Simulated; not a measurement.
A structure of (GaN)6/(TaN)6 rock salt (001) superlattice on GaN (GaN and TaN held in this type, which need not be the stable form) off equilibrium:

```yaml
crystal:
  lattice:
    - [3.01810, 0.00000, 0.00000]
    - [0.00000, 3.01810, 0.00000]
    - [0.00000, 0.00000, 26.37396]
  atoms:
    - { symbol: Ga, position: [0.00000, 0.00000, 0.00000] }
    - { symbol: N, position: [0.50000, 0.50000, 0.00000] }
    - { symbol: Ga, position: [0.50000, 0.50000, 0.08092] }
    - { symbol: N, position: [0.00000, 0.00000, 0.08092] }
    - { symbol: Ga, position: [0.00000, 0.00000, 0.16183] }
    - { symbol: N, position: [0.50000, 0.50000, 0.16183] }
    - { symbol: Ga, position: [0.50000, 0.50000, 0.24275] }
    - { symbol: N, position: [0.00000, 0.00000, 0.24275] }
    - { symbol: Ga, position: [0.00000, 0.00000, 0.32367] }
    - { symbol: N, position: [0.50000, 0.50000, 0.32367] }
    - { symbol: Ga, position: [0.50000, 0.50000, 0.40459] }
    - { symbol: N, position: [0.00000, 0.00000, 0.40459] }
    - { symbol: Ta, position: [0.00000, 0.00000, 0.48792] }
    - { symbol: N, position: [0.50000, 0.50000, 0.48792] }
    - { symbol: Ta, position: [0.50000, 0.50000, 0.57367] }
    - { symbol: N, position: [0.00000, 0.00000, 0.57367] }
    - { symbol: Ta, position: [0.00000, 0.00000, 0.65942] }
    - { symbol: N, position: [0.50000, 0.50000, 0.65942] }
    - { symbol: Ta, position: [0.50000, 0.50000, 0.74517] }
    - { symbol: N, position: [0.00000, 0.00000, 0.74517] }
    - { symbol: Ta, position: [0.00000, 0.00000, 0.83092] }
    - { symbol: N, position: [0.50000, 0.50000, 0.83092] }
    - { symbol: Ta, position: [0.50000, 0.50000, 0.91667] }
    - { symbol: N, position: [0.00000, 0.00000, 0.91667] }
```

All values below come from PBE (plane waves to 420 eV, PAW). No spin–orbit coupling; the runs are not spin-polarised. Its k-point mesh 12×12×2, Fermi–Dirac width 0.05 eV.

Problem. What forces act on the atoms (eV/Å, in the order given), and what is the pressure?

Solution. 
```
atom     Fx     Fy      Fz
----  -----  -----  ------
Ga1   0.000  0.000   1.362
N2    0.000  0.000  -0.794
Ga3   0.000  0.000   0.701
N4    0.000  0.000  -0.468
Ga5   0.000  0.000   0.241
N6    0.000  0.000  -0.318
Ga7   0.000  0.000  -0.241
N8    0.000  0.000   0.318
Ga9   0.000  0.000  -0.701
N10   0.000  0.000   0.468
Ga11  0.000  0.000  -1.362
N12   0.000  0.000   0.794
Ta13  0.000  0.000   2.196
N14   0.000  0.000  -0.926
Ta15  0.000  0.000  -0.781
N16   0.000  0.000   0.688
Ta17  0.000  0.000   0.151
N18   0.000  0.000  -0.054
Ta19  0.000  0.000  -0.151
N20   0.000  0.000   0.054
Ta21  0.000  0.000   0.781
N22   0.000  0.000  -0.688
Ta23  0.000  0.000  -2.196
N24   0.000  0.000   0.926
```

Pressure: 12.16 GPa.
